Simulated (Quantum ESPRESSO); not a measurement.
# Worked example: self-consistent single point of TaGaNi6 (P4/mmm, 8 atoms in the cell) in Quantum ESPRESSO

Method of the run: PBEsol, GBRV 1.5 ultrasoft (PBESOL) pseudopotentials (plane waves; Quantum ESPRESSO).

The input file:

```fortran
&CONTROL
  calculation = 'scf'
  prefix = 'tagani6'
  outdir = './work'
  pseudo_dir = './'
  tprnfor = .true.
  tstress = .true.
/
&SYSTEM
  ibrav = 0
  nat = 8
  ntyp = 3
  ecutwfc = 50
  ecutrho = 400
  occupations = 'smearing'
  smearing = 'gauss'
  degauss = 0.0099958
/
&ELECTRONS
  conv_thr = 1e-10
  mixing_beta = 0.7
/
ATOMIC_SPECIES
Ta   180.9479  ta_pbesol_v1.uspp.F.UPF
Ga    69.7230  ga_pbesol_v1.4.uspp.F.UPF
Ni    58.6934  ni_pbesol_v1.4.uspp.F.UPF
ATOMIC_POSITIONS {bohr}
Ta    0.00000000    0.00000000    6.85022508
Ga    0.00000000    0.00000000    0.00000000
Ni    3.45442125    3.45442125    0.00000000
Ni    3.45442125    3.45442125    6.85022508
Ni    3.45442125    0.00000000    3.38003806
Ni    3.45442125    0.00000000   10.32041210
Ni    0.00000000    3.45442125    3.38003806
Ni    0.00000000    3.45442125   10.32041210
K_POINTS {automatic}
6 6 3  0 0 0
CELL_PARAMETERS {angstrom}
   3.65600200     0.00000000     0.00000000
   0.00000000     3.65600200     0.00000000
   0.00000000     0.00000000     7.24996600
```

Output, abridged:

```
     Message from routine setup:
     using ibrav=0 with symmetry is DISCOURAGED, use correct ibrav instead
     G-vector sticks info
     --------------------
     sticks:   dense  smooth     PW     G-vecs:    dense   smooth      PW
     Sum        1513     757    225                88279    31201    5105

     bravais-lattice index     =            0
     lattice parameter (alat)  =       6.9088  a.u.
     unit-cell volume          =     653.9513 (a.u.)^3
     number of atoms/cell      =            8
     number of atomic types    =            3
     number of electrons       =       140.00
     number of Kohn-Sham states=           84
     kinetic-energy cutoff     =      50.0000  Ry
     charge density cutoff     =     400.0000  Ry
     scf convergence threshold =      1.0E-10
     mixing beta               =       0.7000
     number of iterations used =            8  plain     mixing
     Exchange-correlation= SLA  PW   PSX  PSC
                           (   1   4  10   8   0   0   0)

     crystal axes: (cart. coord. in units of alat)
               a(1) = (   1.000000   0.000000   0.000000 )
               a(2) = (   0.000000   1.000000   0.000000 )
               a(3) = (   0.000000   0.000000   1.983031 )

     reciprocal axes: (cart. coord. in units 2 pi/alat)
               b(1) = (  1.000000  0.000000  0.000000 )
               b(2) = (  0.000000  1.000000  0.000000 )
               b(3) = (  0.000000  0.000000  0.504279 )

     ./ta_pbesol_v1.uspp.F.UPF
     Pseudo is Ultrasoft + core correction, Zval = 13.0
     Using radial grid of  921 points,  7 beta functions with:
     Q(r) pseudized with  6 coefficients,  rinner =    1.300   1.300   1.300
                                                       1.300   1.300   1.300
                                                       1.300

     ./ga_pbesol_v1.4.uspp.F.UPF
     Pseudo is Ultrasoft + core correction, Zval = 19.0
     Using radial grid of  871 points,  6 beta functions with:
     Q(r) pseudized with  8 coefficients,  rinner =    1.250   1.250   1.250
                                                       1.250   1.250

     ./ni_pbesol_v1.4.uspp.F.UPF
     Pseudo is Ultrasoft + core correction, Zval = 18.0
     Using radial grid of  865 points,  6 beta functions with:
     Q(r) pseudized with 10 coefficients,  rinner =    0.980   0.980   0.980
                                                       0.980   0.980

     atomic species   valence    mass     pseudopotential
     Ta               13.00   180.94790     Ta( 1.00)
     Ga               19.00    69.72300     Ga( 1.00)
     Ni               18.00    58.69340     Ni( 1.00)

     16 Sym. Ops., with inversion, found

   Cartesian axes

     site n.     atom                  positions (alat units)
         1        Ta     tau(   1) = (   0.0000000   0.0000000   0.9915156  )
         2        Ga     tau(   2) = (   0.0000000   0.0000000   0.0000000  )
         3        Ni     tau(   3) = (   0.5000000   0.5000000   0.0000000  )
         4        Ni     tau(   4) = (   0.5000000   0.5000000   0.9915156  )
         5        Ni     tau(   5) = (   0.5000000   0.0000000   0.4892336  )
         6        Ni     tau(   6) = (   0.5000000   0.0000000   1.4937976  )
         7        Ni     tau(   7) = (   0.0000000   0.5000000   0.4892336  )
         8        Ni     tau(   8) = (   0.0000000   0.5000000   1.4937976  )

     number of k points=    20  Gaussian smearing, width (Ry)=  0.0100
                       cart. coord. in units 2pi/alat
        k(    1) = (   0.0000000   0.0000000   0.0000000), wk =   0.0185185
        k(    2) = (   0.0000000   0.0000000   0.1680928), wk =   0.0370370
        k(    3) = (   0.0000000   0.1666667   0.0000000), wk =   0.0740741
   [... 17 lines left out ...]

     Dense  grid:    88279 G-vectors     FFT dimensions: (  45,  45,  90)

     Smooth grid:    31201 G-vectors     FFT dimensions: (  32,  32,  64)

     Initial potential from superposition of free atoms

     starting charge     126.9990, renormalised to     140.0000

     negative rho (up, down):  1.068E-01 0.000E+00

     Self-consistent Calculation

     iteration #  1     ecut=    50.00 Ry     beta= 0.70
     Davidson diagonalization with overlap
     ethr =  1.00E-02,  avg # of iterations =  3.3

     negative rho (up, down):  9.874E-02 0.000E+00

     total energy              =   -2448.60374928 Ry
     estimated scf accuracy    <     254.94344876 Ry

     iteration #  2     ecut=    50.00 Ry     beta= 0.70
     Davidson diagonalization with overlap
     ethr =  1.00E-02,  avg # of iterations =  4.2

     negative rho (up, down):  7.036E-02 0.000E+00

     total energy              =   -2571.22542368 Ry
     estimated scf accuracy    <     508.09856253 Ry

     iteration #  3     ecut=    50.00 Ry     beta= 0.70
     Davidson diagonalization with overlap
     ethr =  1.00E-02,  avg # of iterations =  6.6

     negative rho (up, down):  7.593E-02 0.000E+00

     total energy              =   -2596.64670317 Ry
     estimated scf accuracy    <     182.24504757 Ry

   [... 16 blocks of this kind left out ...]

     iteration # 20     ecut=    50.00 Ry     beta= 0.70
     Davidson diagonalization with overlap
     ethr =  3.22E-11,  avg # of iterations =  3.0

     negative rho (up, down):  1.008E-01 0.000E+00

     total energy              =   -2615.48916258 Ry
     estimated scf accuracy    <          3.2E-10 Ry

     iteration # 21     ecut=    50.00 Ry     beta= 0.70
     Davidson diagonalization with overlap
     ethr =  2.28E-13,  avg # of iterations =  3.1

     negative rho (up, down):  1.008E-01 0.000E+00

     End of self-consistent calculation

          k = 0.0000 0.0000 0.0000 (  3887 PWs)   bands (ev):

   -85.3408 -85.1524 -85.1524 -85.1389 -85.1388 -84.8908 -76.1829 -76.1765
   -76.1765 -50.5243 -45.9692 -45.9692 -45.7783 -45.7623 -45.7623 -45.7622
   -45.7622 -45.7525 -45.7394 -45.7383 -45.7023 -45.5820 -45.5820 -45.5762
   [... 8 lines left out ...]

          k = 0.0000 0.0000 0.1681 (  3899 PWs)   bands (ev):

   -85.3408 -85.1526 -85.1522 -85.1388 -85.1388 -84.8908 -76.1829 -76.1765
   -76.1765 -50.5243 -45.9692 -45.9692 -45.7769 -45.7626 -45.7626 -45.7619
   -45.7619 -45.7548 -45.7391 -45.7386 -45.7015 -45.5829 -45.5829 -45.5751
   [... 8 lines left out ...]

   [... 18 blocks of this kind left out ...]

     the Fermi energy is    17.7655 ev

!    total energy              =   -2615.48916258 Ry
     estimated scf accuracy    <          5.6E-11 Ry
     smearing contrib. (-TS)   =      -0.00112369 Ry
     internal energy E=F+TS    =   -2615.48803889 Ry

     The total energy is F=E-TS. E is the sum of the following terms:
     one-electron contribution =   -1538.60578489 Ry
     hartree contribution      =     856.24084277 Ry
     xc contribution           =    -301.25958907 Ry
     ewald contribution        =   -1631.86350771 Ry

     convergence has been achieved in  21 iterations

     negative rho (up, down):  1.008E-01 0.000E+00

     Forces acting on atoms (cartesian axes, Ry/au):

     atom    1 type  1   force =     0.00000000    0.00000000    0.00000000
     atom    2 type  2   force =     0.00000000    0.00000000    0.00000000
     atom    3 type  3   force =     0.00000000    0.00000000    0.00000000
     atom    4 type  3   force =     0.00000000    0.00000000    0.00000000
     atom    5 type  3   force =     0.00000000    0.00000000    0.00653229
     atom    6 type  3   force =     0.00000000    0.00000000   -0.00653229
     atom    7 type  3   force =     0.00000000    0.00000000    0.00653229
     atom    8 type  3   force =     0.00000000    0.00000000   -0.00653229

     Total force =     0.013065     Total SCF correction =     0.000016

     negative rho (up, down):  1.008E-01 0.000E+00
          total   stress  (Ry/bohr**3)                   (kbar)     P=     -118.57
  -0.00078719   0.00000000   0.00000000         -115.80        0.00        0.00
   0.00000000  -0.00078719   0.00000000            0.00     -115.80        0.00
   0.00000000   0.00000000  -0.00084361            0.00        0.00     -124.10

   JOB DONE.
```

The run converged in 21 iterations.

The starting cell comes from a database of computed structures (which also holds hypothetical and non-ambient phases and stackings), without a prior relaxation at this level. Its lattice was rescaled by a random factor within 2.5 % of one. Spin polarisation is off. With a pressure of about -12 GPa the cell is away from its equilibrium volume at this level.

Cost on one core of a shared machine: roughly 7 min.
